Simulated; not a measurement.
Level of theory: PBE (plane waves to 420 eV, PAW).

Electrostatic potential energy of an electron, averaged over planes parallel to the surface, in eV from the highest filled level, for the (100) surface of silicon, 2 pairs of surface atoms bonded, SH on every dangling bond (bottom of the slab: built like the top, H on every dangling bond, free):

(z (Å), V (eV)): (3.76, 4.73); (4.04, 4.73); (4.33, 4.73); (4.62, 4.73); (4.91, 4.73); (5.20, 4.73); (5.49, 4.73); (5.78, 4.73); (6.07, 4.72); (6.36, 4.72); (6.64, 4.71); (6.93, 4.68); (7.22, 4.61); (7.51, 4.43); (7.80, 4.01); (8.09, 2.82); (8.38, 2.44); (8.67, 2.39); (8.96, 0.35); (9.24, -2.99); (9.53, -5.28); (9.82, -5.59); (10.11, -4.77); (10.40, -4.92); (10.69, -5.91); (10.98, -5.81); (11.27, -4.35); (11.56, -3.25); (11.84, -4.28); (12.13, -5.46); (12.42, -5.18); (12.71, -3.78); (13.00, -3.46); (13.29, -4.85); (13.58, -5.70); (13.87, -4.95); (14.16, -3.42); (14.44, -3.66); (14.73, -5.22); (15.02, -5.71); (15.31, -4.58); (15.60, -3.21); (15.89, -4.05); (16.18, -5.51); (16.47, -5.55); (16.76, -4.15); (17.04, -3.21); (17.33, -4.47); (17.62, -5.65); (17.91, -5.26); (18.20, -3.79); (18.49, -3.43); (18.78, -4.81); (19.07, -5.57); (19.36, -4.78); (19.64, -3.38); (19.93, -3.85); (20.22, -5.46); (20.51, -6.04); (20.80, -5.20); (21.09, -4.60); (21.38, -5.32); (21.67, -5.63); (21.96, -4.06); (22.24, -0.95); (22.53, 1.60); (22.82, 2.02); (23.11, 0.14); (23.40, -2.38); (23.69, -3.19); (23.98, -2.61); (24.27, -0.29); (24.56, 2.86); (24.84, 4.27); (25.13, 4.82); (25.42, 5.03); (25.71, 5.11); (26.00, 5.14); (26.29, 5.16); (26.58, 5.16); (26.87, 5.16); (27.16, 5.16); (27.44, 5.17); (27.73, 5.17); (28.02, 5.17); (28.31, 5.17)

Slab: 52 atoms, 16.4 Å thick at the start with caps and adatoms; k 4x4x1, smearing 0.025 eV, dipole-corrected; 8 atoms held, the rest relaxed; no symmetry held; no spin, no spin-orbit, no U. It is one candidate, not shown to be the stable structure of the face.

The surface cell has an area of 59.84 Å². What dipole along the normal does the step between the two vacuum levels imply?

the top vacuum level lies 0.44 eV above the bottom one; p = −ε₀ A ΔV (ε₀ = 0.005526 e/(V·Å)) gives -0.15 e·Å a cell.
